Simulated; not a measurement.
Al (fcc), Σ9 (221) [1-10] symmetric tilt. One Fe atom replaces one Al atom in a bicrystal of 28 atoms (one solute to 25 Å² of one boundary, a high coverage); atoms relaxed, cell held. Energies count from the site farthest from both boundaries, which lies only 4.7 Å away; negative means that the solute is drawn to the site. The cell is neutral. k-points: Γ-centred 4×11×2 mesh; occupations: Fermi-Dirac, 0.10 eV; spin-polarised, moments started parallel. Spin-orbit coupling is left out.

Sites tried, by distance from the nearest boundary plane (Å): 0.64, 0.64, 1.03, 1.96.

### Question
Does Fe segregate by PBE run with an electronic-structure code, and with what energy at each site?

### Answer
0.64 Å: 0.14 eV; 0.64 Å: 0.14 eV; 1.03 Å: 0.05 eV; 1.96 Å: 0.19 eV. No site tried binds it by more than 0.05 eV.
